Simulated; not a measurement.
A dielectric-response calculation of CsLaS2 (R-3m, 4 atoms in the cell) with the program.

Level of theory: LDA (PW92), default PAW files made with PBE (plane waves).

```xyz
4
Lattice="2.1551 1.2443 8.0601 -2.1551 1.2443 8.0601 0.0000 -2.4886 8.0601" Properties=species:S:1:pos:R:3 pbc="T T T"
Cs     0.0000     0.0000     0.0000
La     0.0000     0.0000    12.0902
S      0.0000     0.0000     5.5395
S      0.0000     0.0000    18.6409
```

Reference input (self-consistent single point, DFT, LDA (PW92), plane waves, default PAW files made with PBE): basis.ecutwfc = 420 eV; kpoints.mp_grid.grid = 7 7 7; hamiltonian.xc = lda; hamiltonian.pseudopotentials = {kind: paw} (the program's default PAW files); scf.occupations.method = fixed. This run's input differs from it in these lines:

Input:
```diff
@@ -11,3 +11,3 @@
 basis:
-  ecutwfc: 420.0 eV
+  ecutwfc: 335.0 eV
 kpoints:
@@ -19,6 +19,3 @@
   occupations: { method: fixed }
-output:
-  forces: true
-  eigenvalues: true
-  stress: true
+dielectric: {}
```

The program printed (abridged):

```
SCF iter   1: F=—  HF=-13327.725518 eV  |F-HF|=—  |Δ(HF+E_count)|=         —  Δρ=5.30e-3  dr2=5.61e-2  ethr=1.77e-3  ⟨swp⟩=6.5  Hψ=8451  notcnv=0  defer=82
all-band conjugate gradients solve this SCF's bands
preconditioner: auto → Resta (q_TF=auto, 2.161 Å⁻¹)
SCF iter   2: F=—  HF=-13327.711918 eV  |F-HF|=—  |Δ(HF+E_count)|=   1.36e-2  Δρ=2.29e-3  dr2=6.79e-3  ethr=1.75e-4  ⟨swp⟩=3.5  Hψ=4277  notcnv=0  defer=182
   [... lines left out ...]
SCF iter   6: F=—  HF=-13327.710133 eV  |F-HF|=—  |Δ(HF+E_count)|=   1.93e-5  Δρ=7.23e-6  dr2=1.32e-7  ethr=9.73e-9  ⟨swp⟩=2.0  Hψ=2872  notcnv=0  defer=44
SCF iter   7: F=—  HF=-13327.710133 eV  |F-HF|=—  |Δ(HF+E_count)|=   7.12e-8  Δρ=1.63e-6  dr2=4.54e-9  ethr=4.12e-10  ⟨swp⟩=2.0  Hψ=3469  notcnv=0  defer=44
SCF iter   8: F=—  HF=-13327.710133 eV  |F-HF|=—  |Δ(HF+E_count)|=   3.45e-9  Δρ=2.84e-7  dr2=1.59e-10  ethr=1.42e-11  ⟨swp⟩=2.0  Hψ=3419  notcnv=0  defer=44
SCF iter   9: F=-13327.710133 eV  HF=-13327.710133 eV  |F-HF|=0.00e0  |Δ(HF+E_count)|=  3.46e-11  Δρ=6.66e-8  dr2=9.44e-12  ethr=1.00e-12  ⟨swp⟩=7.3  Hψ=8749  notcnv=0
SCF 1 converged in 9 iterations: F = -13327.710133 eV  dr2 = 9.44e-12
DFPT response loops at Γ: preconditioner auto → Resta (q_TF=auto, 2.161 Å⁻¹)  ε∞=5.1 (no band partly filled) …
── the response to a field inside a basis, on 8×8×8 k-points: an SCF that follows is theirs, and a resumed run solves both again ──
Crystal: 4 atoms, lattice volume = 129.685 Å³
Bands: 17, of which v1, the nominal top of the filled ones, is band 16 counted from 1 (15 counted from 0)
k-points: 60 of 512
Initial density: handed on by an earlier stage of this run
Initial wavefunctions: pseudopotential atomic-orbital guess (no wavefunctions were taken with the density)
Eigensolver: Dense (60 Hₖ)
   [... lines left out ...]
Free energy (F): -13327.710133 eV
Fermi energy:    5.358516 eV
   [... lines left out ...]
         0.00000   -0.00000   -2.07150
    site 3:
        -2.77976    0.00000    0.00000
         0.00000   -2.77976   -0.00000
         0.00000   -0.00000   -2.07150
  Z* charge neutrality: 3.786e-3 e pre-enforcement
  solved inside a basis spanned on kpoints, on 8×8×8 k-points, its susceptibility summed on 12×12×12: ε∞ is read to err by 1.6e-2, Z* by 2.1e-2 e (field_mesh …
```

The run's two self-consistent cycles took 13 iterations in all, 9 of them in the first.

Summary of the result:
Free energy E − TS (on the zero of these files): -13327.7101 eV
Top of the valence band (on the code's own zero): 5.36 eV
Gap on the k-point mesh: 2.34 eV
ε∞ with the ions clamped, solved on 8×8×8 k-points and summed on 12×12×12 (xx, yy, zz): 5.22, 5.22, 4.39
Born charges, solved on 8×8×8 k-points (mean of the diagonal, e): Cs 1.41, La 3.68, S -2.54, S -2.54

The starting cell comes from a database of computed structures (which also holds hypothetical and non-ambient phases and stackings), without a prior relaxation at this level. Its lattice was rescaled by up to half a per cent. The cutoff lies below the one recommended for these files.

Cost on one core of a shared machine: roughly 2 min.
